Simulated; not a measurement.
One H2 on a sheet of graphene (4 atoms a cell), at the in-plane lattice given, started with H 1.1 Å from C, as 2 H

These are PBE with D3(BJ) dispersion (plane waves to 420 eV, PAW) values and carry that method's errors.

Model: 6-atom slab, 7x13x1 mesh, Fermi-Dirac 0.05 eV, dipole correction, all atoms relaxed; started from hand-built positions, free host atoms shaken by 0.03 Å; spin-polarised (start moments in μB, atoms counted from 1: C2 1, C4 -1), no spin-orbit, no U. At the end it is bonded to 2 C. Both H sit on the same sublattice, and the spins end antiferromagnetic, with moments of about 0.31 and -0.31 μB on the two bare C (C2 and C4). A ferromagnetic order may lie lower. The structure is a local minimum, far above clean graphene and H2 gas.

End structure:

```xyz
6
Lattice="5.0200 0.0000 0.0000 -1.2550 2.1737 0.0000 0.0000 0.0000 18.5000" Properties=species:S:1:pos:R:3 pbc="T T T"
C      0.0002    -0.0014     8.3232
C     -0.0028     1.4461     7.9975
C      2.5108    -0.0012     8.3184
C      2.5080     1.4464     7.9937
H      0.0027     0.0002     9.4779
H      2.5178     0.0028     9.4729
```

| Property | Value |
|---|---|
| adsorption energy against H2(g) | 3.29 eV |
| change of the step from the bottom to the top vacuum level, against the clean slab | -1.15 eV |
| energy released by relaxation | 0.15 eV |
| height of the binding atom over the mean of the host atoms within 0.3 Å of the top one | 2.187 bohr |
| total magnetic moment of the cell (antiferromagnetic) | 0.00 μB |
| nearest host atoms of the binding atom | C at 1.15 Å, C at 2.07 Å, C at 2.08 Å |
| largest move of a host atom from the start | 0.05 Å |
| cost | roughly 7 core-minutes |

A negative adsorption energy means that the adsorbate is more stable on the surface than in its reference.
